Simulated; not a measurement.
Voigt–Reuss–Hill shear modulus of antifluorite Li2Se at several levels of theory

No measured value is used here.

| level (code) | value (GPa) | cell (Å³/atom) |
|---|---|---|
| PBE | [?] | 18.06 |
| r²SCAN | 28.5 | 17.87 |
| HSE06 | 28.2 | 17.72 |

Problem. What belongs in the gaps?

Solution. 
- PBE, value (GPa): 26.4

Each level is taken at its own relaxed cell. Cutoffs and k meshes differ between the levels. The program's density-functional and Hartree–Fock values are scalar-relativistic unless marked +SOC, with PAW data made under PBE.
